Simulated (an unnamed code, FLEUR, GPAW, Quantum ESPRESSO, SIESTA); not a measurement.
# Code comparison for CaNi5 (P6/mmm, 6 atoms in the cell)

Self-consistent single point.

```
CaNi5
1.0
    4.87494     0.00000     0.00000
   -2.43747     4.22182     0.00000
    0.00000     0.00000     3.89507
Ca Ni
1 5
Direct
  0.00000   0.00000   0.00000
  0.50000   0.00000   0.50000
  0.50000   0.50000   0.50000
  0.00000   0.50000   0.50000
  0.33333   0.66667   0.00000
  0.66667   0.33333   0.00000
```
Moments meant for the start (each program seeds them in its own way; μB, in the order of the atoms Ca Ni Ni Ni Ni Ni): 0.0 2.0 2.0 2.0 2.0 2.0.

All programs got the same cell, k-point mesh and kind of occupations, and the same starting moments (in the unnamed code's words: kpoints.mp_grid.grid = 5 5 6; magnetization.spin_polarized = true; scf.occupations.method = fermi_dirac; scf.occupations.width = 0.1 eV); potentials, basis and cutoffs are each program's usual ones.

| code | model | pressure (GPa) | size of the net moment (μB/atom) | k-points | cutoff |
|---|---|---|---|---|---|
| FLEUR | PBEsol, all-electron FLAPW (FLEUR), scalar-relativistic valence | – | 0.28 | 20 | Kmax 3.8 1/bohr |
| Quantum ESPRESSO | PBEsol, PSlibrary PAW (PBE) pseudopotentials | -2.73 | 0.29 | 20 | 50 Ry |
| SIESTA | GGA PBEsol, numerical atomic orbitals TZP, PseudoDojo PBEsol standard norm-conserving potentials (rewritten from UPF to PSML) | -1.72 | 0.36 | 78 | grid 400 Ry |
| unnamed code | PBEsol, default PAW files made with PBE | -2.21 | 0.29 | 20 | 420 eV |
| GPAW | PBEsol, GPAW PAW datasets PBEsol (made by gpaw-setup) | -0.65 | 0.28 | 20 | 800 eV |

A dash marks a value that a program does not give, or that is left out as unsure.

The spread over the programs that give each value: pressure within 2.08 GPa; size of the net moment within 0.08 μB/atom.

The starting cell comes from a database of computed structures (which also holds hypothetical and non-ambient phases and stackings), without a prior relaxation at this level. On the unnamed code's run: The moments shrank to a small part of their start, a low-spin state that need not be the lowest.

### Question
Why do the programs differ, and what cannot be compared?

### Answer
Differences of this kind can come from the potentials, where these differ, and from what each basis and cutoff leave unconverged. The valence holds different numbers of electrons (FLEUR 90, Quantum ESPRESSO 60, SIESTA 100, the unnamed code 100, GPAW 90). The zero of total energies and Fermi levels follows the potentials and each program's conventions, so they are not compared here. SIESTA uses small atom-centred bases, whose incompleteness enters pressures, forces and empty levels differently from a plane-wave cutoff. FLEUR treats all electrons, but the usual bases taken here (sphere radii, linearisation, local orbitals, empty states) were not tested for convergence, so the values are no reference for the others. The unnamed code's pressure is given at a fixed set of plane waves, as the other plane-wave codes print theirs; with its correction for the finite basis it is -2.18 GPa. Site moments depend on each program's spheres or projections; the total moment of the cell does not. The programs reduce the same mesh by symmetry to different extents, which changes the work and not the result. In the pressure, GPAW (by 1.57) lies more than 1 GPa from the median of the plane-wave programs.

Left out of this page: ABINIT and Elk (stopped by limits of time or memory).

Keys are those of the unnamed code.
